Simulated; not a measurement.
## Ir, response to strain

The reference is Ir in the fcc (Cu type) structure (space group Fm-3m, No. 225; a = 3.8716 Å; relaxed with 0.1 eV smearing). Axes: x, y, z lie along the cube axes.

Strains are applied to the cell and any free atomic positions relax.

Method: PBE, PAW, cutoff 420 eV, no SOC.

Notes on the quantities. energy relative to the base: free energy F; pressure: mean of the normal stresses, compression positive.

| case | energy relative to the base | pressure | shortest interatomic distance |
|---|---|---|---|
| base | 0 meV/atom | 0.0 GPa | 273.8 pm |
| uniaxial strain ε_zz = −3.00 % | +25 meV/atom | 11.6 GPa | 269.7 pm |
| uniaxial strain ε_zz = −2.50 % | +17 meV/atom | 9.5 GPa | 270.4 pm |
| uniaxial strain ε_zz = −2.00 % | +11 meV/atom | 7.5 GPa | 271.0 pm |
| uniaxial strain ε_zz = −1.50 % | +6.1 meV/atom | 5.5 GPa | 271.7 pm |
| uniaxial strain ε_zz = −1.00 % | +2.7 meV/atom | [?] | 272.4 pm |
| uniaxial strain ε_zz = −0.50 % | +0.7 meV/atom | 1.8 GPa | 273.1 pm |
| uniaxial strain ε_zz = +0.50 % | +0.7 meV/atom | -1.7 GPa | 273.8 pm |
| uniaxial strain ε_zz = +2.00 % | [?] | [?] | 273.8 pm |
| uniaxial strain ε_zz = +3.00 % | +22 meV/atom | -9.3 GPa | 273.8 pm |

Question: Complete the table.

Answer: 
- uniaxial strain ε_zz = −1.00 %, pressure: 3.6 GPa
- uniaxial strain ε_zz = +2.00 %, energy relative to the base: +10 meV/atom
- uniaxial strain ε_zz = +2.00 %, pressure: -6.4 GPa

Stability against distortions was not tested. All final runs are without spin polarisation.
